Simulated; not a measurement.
**fcc Pt (0 0 1) on tetragonal PbTiO3 (0 0 1) (film strained to the substrate, started from cuts of the bulks and a machine-learned relaxation; slabs Pb3Ti3O9 and Pt12, both on their formulas)**

A periodic stack without vacuum, fcc Pt (0 0 1) on tetragonal PbTiO3 (0 0 1) (film strained to the substrate, started from cuts of the bulks and a machine-learned relaxation; slabs Pb3Ti3O9 and Pt12, both on their formulas): substrate slab Pb3Ti3O9, film Pt12, surface cells [[0, 1], [-1, 0]] and [[0, -1], [2, 1]], film strained by -3.3 and -3.3 %, outermost planes Pb/O and Pt/Pt as cut, which need not be the usual terminations.

The start was prepared with a machine-learned potential, and the result is one local minimum, with the in-plane cell held and forces under 0.04 eV/Å; the film can end far from its bulk form.

These are PBE (plane waves to 420 eV, PAW) values and carry that method's errors: PBE stretches tetragonal PbTiO3 far too much along its polar axis, which here runs across the interfaces. Spin–orbit coupling is left out; the runs are not spin-polarised. Its k-point mesh 8×8×1, Fermi–Dirac width 0.05 eV.

```
Property                                                                                    Value
--------------------------------------------------------------------------------  ---------------
interface area                                                                            14.7 Å²
period                                                                                    27.72 Å
heights between the nearest atoms of the two slabs at the two interfaces          2.04 and 2.29 Å
Pb–Pt contacts across the interfaces within 1.22 times the sum of covalent radii   4, mean 3.01 Å
Pt–Ti contacts across the interfaces within 1.22 times the sum of covalent radii   4, mean 3.16 Å
O–Pt contacts across the interfaces within 1.22 times the sum of covalent radii    2, mean 2.04 Å
```

```xyz
27
Lattice="3.8384 0.0003 0.1130 -0.0001 3.8390 -0.0678 0.7968 0.4835 27.7474" Properties=species:S:1:pos:R:3 pbc="T T T"
Pb     0.8773     3.9457     1.0967
Ti     2.3311     2.0716     4.0498
O      2.3455     2.0403     2.3074
O      2.3135     4.0001     4.5539
O      0.3973     2.0802     4.5355
Pb     0.3529     4.0276     6.0605
Ti     2.1876     2.1555     8.8512
O      2.2390     2.1251     7.1176
O      2.1704     4.0849     9.3600
O      0.2516     2.1654     9.3373
Pb     0.2072     4.1120    10.8670
Ti     2.0374     2.2409    13.6637
O      2.0899     2.2103    11.9229
O      2.0203     4.1690    14.1041
O      0.1025     2.2494    14.0822
Pt     1.8921     2.3228    18.2765
Pt     3.8123     0.4030    18.3396
Pt     3.8732     2.2854    16.2340
Pt     1.9537     0.3656    16.2079
Pt     1.7664     2.3958    22.4143
Pt     3.6862     0.4764    22.4986
Pt     3.7488     2.3593    20.3898
Pt     1.8301     0.4397    20.3720
Pt     1.6395     2.4683    26.5334
Pt     3.5619     0.5496    26.6758
Pt     3.6203     2.4329    24.5678
Pt     1.7034     0.5122    24.4886
```
